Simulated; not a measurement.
The parent structure is CdGa2Te4 (space group I-4, No. 82; a = 6.105 Å, c = 11.788 Å). Axes: x, y, z lie along a, b, c of the conventional cell.

Computed with PBEsol, spin-orbit coupling left out.

Strains are applied to the cell and any free atomic positions relax.

One change was made to it. Results:

The valence-band top at Γ (three highest levels, from the VBM) changes from 0.00, 0.00, -0.24 eV to 0.00, 0.00, -0.23 eV; the energy grows by 1.0 meV/atom; the largest internal atomic displacement amounts to 0.014 Å.

Question: What was done to the base?
(A) uniaxial strain ε_zz = +2.25 %
(B) uniaxial strain ε_zz = +1.50 %
(C) uniaxial strain ε_zz = +3.00 %

Answer: B, uniaxial strain ε_zz = +1.50 %. For comparison, the energy relative to the base in the other runs: uniaxial strain ε_zz = +2.25 % gives +2.3 meV/atom; uniaxial strain ε_zz = +3.00 % gives +4.0 meV/atom.

Spin-orbit coupling, missing from the scalar runs, can matter with Te. The levels and masses belong to the bands next to the band gap. Whether these cells are dynamically stable was not tested.
